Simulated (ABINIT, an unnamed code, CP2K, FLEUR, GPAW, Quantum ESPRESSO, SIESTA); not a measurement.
# Code comparison for HfO₂ (P4_2/nmc, 6 atoms in the cell)

Self-consistent single point.

```
CELL_PARAMETERS angstrom
      3.61068     0.00000     0.00000
      0.00000     3.61068     0.00000
      0.00000     0.00000     5.24840
ATOMIC_POSITIONS crystal
  Hf 0.50000 0.50000 0.50000
  Hf 0.00000 0.00000 0.00000
  O  0.00000 0.50000 0.69721
  O  0.00000 0.50000 0.19721
  O  0.50000 0.00000 0.80279
  O  0.50000 0.00000 0.30279
```

Shared settings, as the unnamed code writes them: kpoints.mp_grid.grid = 5 5 3; scf.occupations.method = fermi_dirac; scf.occupations.width = 0.05 eV. Potentials and cutoffs stand in the table.

```csv
code,model,pressure (GPa),largest force (eV/Å),gap on the mesh (eV),cutoff
FLEUR,"PBEsol, all-electron FLAPW (FLEUR), scalar-relativistic valence",–,–,4.510,Kmax 4.6 1/bohr
unnamed code,"PBEsol, PAW files made with PBE",-9.14,0.140,4.496,420 eV
SIESTA,"GGA PBEsol, numerical atomic orbitals DZP, PseudoDojo PBEsol standard norm-conserving potentials (rewritten from UPF to PSML)",-6.97,0.046,4.325,grid 400 Ry
Quantum ESPRESSO,"PBEsol, GBRV 1.5 ultrasoft (PBESOL) pseudopotentials",-10.73,0.150,4.525,40 Ry
GPAW,"PBEsol, GPAW PAW datasets PBEsol (made by gpaw-setup)",–,0.045,4.483,950 eV
CP2K,"PBEsol, GPW, DZVP-MOLOPT-SR-GTH basis, GTH-PBE potentials (GTH_POTENTIALS)",-13.79,0.296,4.559,grid 500 Ry
ABINIT,"PBEsol, PAW (JTH v2.0 PBE PAW, files made for PBE)",-11.28,0.145,4.487,24 Ha
```

A dash marks a value that a program does not give, or that is left out as unsure.

Gaps are read on the mesh.

On the unnamed code's run: spin-orbit coupling is off.

The spread over the programs that give each value: pressure within 6.82 GPa; largest force within 0.251 eV/Å; gap on the mesh within 0.234 eV.

SIESTA and CP2K use small atom-centred bases, whose incompleteness enters pressures, forces and empty levels differently from a plane-wave cutoff. FLEUR treats all electrons, but the usual bases taken here (sphere radii, linearisation, local orbitals, empty states) were not tested for convergence, so the values are no reference for the others. The unnamed code's pressure is given at a fixed set of plane waves, as the other plane-wave codes print theirs; with its correction for the finite basis it is -8.63 GPa (the shift of 0.52 GPa shows how far the cutoff is from converged). The pressure of GPAW is left out: its cutoff lies under the one at which its stress was checked. In the pressure, the unnamed code (by 1.59), SIESTA (by 3.76) and CP2K (by 3.06) lie more than 1 GPa from the median of the plane-wave programs. In the gap, SIESTA (by 0.166) lies more than 0.12 eV from the median of the plane-wave programs. In the force vectors, SIESTA (by 0.189), GPAW (by 0.097) and CP2K (by 0.154) lie more than 0.08 eV/Å from the median of the plane-wave programs.

The starting cell comes from a database of computed structures (which also holds hypothetical and non-ambient phases and stackings), without a prior relaxation at this level. Its lattice was rescaled by a random factor within 2.5 % of one.

Keys are those of the unnamed code.
